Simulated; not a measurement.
**A computed series for LaNiO3: pressure series**

Start from LaNiO3 in the cubic perovskite structure (space group Pm-3m, No. 221; a = 3.7809 Å; non-magnetic; a cell from a computed database, its experimental status unchecked).

Cell and atoms are relaxed at each pressure.

All numbers come from DFT with PBEsol, PAW potentials and a 420 eV plane-wave cutoff, no spin-orbit coupling.

| pressure (GPa) | volume per atom (Å³/atom) |
|---|---|
| -2 | 10.915 |
| -1 | 10.861 |
| 0 | 10.809 |
| 0.3 | ? |
| 0.7 | 10.774 |
| 1.5 | 10.732 |
| 3 | 10.659 |
| 5 | 10.565 |
| 10 | 10.349 |

Question: Fit the third-order Birch–Murnaghan form P(V) = (3B₀/2)[(V₀/V)^(7/3) − (V₀/V)^(5/3)]·[1 + (3/4)(B₀′ − 4)((V₀/V)^(2/3) − 1)] (squares taken in P) to the rows shown and predict the withheld row.

Answer: Least squares on the printed values gives V₀ = 10.809 Å³/atom, B₀ = 208 GPa, B₀′ = 4.5; this predicts 10.793 Å³/atom, and the run gives 10.794 Å³/atom, in agreement.

Load acts through the strain it causes; cell and atoms are relaxed under it. Stability against distortions was not tested. Competing high-pressure phases were not computed. Seeded moments were not kept for the base. No Hubbard U is applied and the magnetic state is the run's own (LaNiO3 not spin-polarised; LaNiO3 non-magnetic); small cells can't hold the antiferromagnetic order that many such compounds have, so gaps and moments can be off. The final runs are not spin-polarised. An odd electron count without spin: LaNiO3. Many cubic perovskites are stable only at high temperature; tilts and polar distortions were not tested.
